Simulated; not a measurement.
Consider a (001) superlattice of 1 double layers of AlAs and 13 of GaAs (both in the zinc blende type), in-plane lattice that of Ge; the cell holds Al1As14Ga13.

Computed with PBE (plane waves to 420 eV, PAW). Scalar-relativistic, without spin–orbit coupling; PBE gaps are too small against experiment. Its k-point mesh 8×8×1, Fermi–Dirac width 0.01 eV.

Question: Predict its period and gap.

Answer: 
- period = 40.05 Å
- in-plane lattice vector = 4.078 Å
- strain of bulk AlAs held on this lattice, in plane and along the normal = +0.66 %, then -0.64 %
- strain of bulk GaAs held on this lattice, in plane and along the normal = +0.37 %, then -0.35 %
- PBE gap of the superlattice over the mesh and listed points off it = 0.22 eV
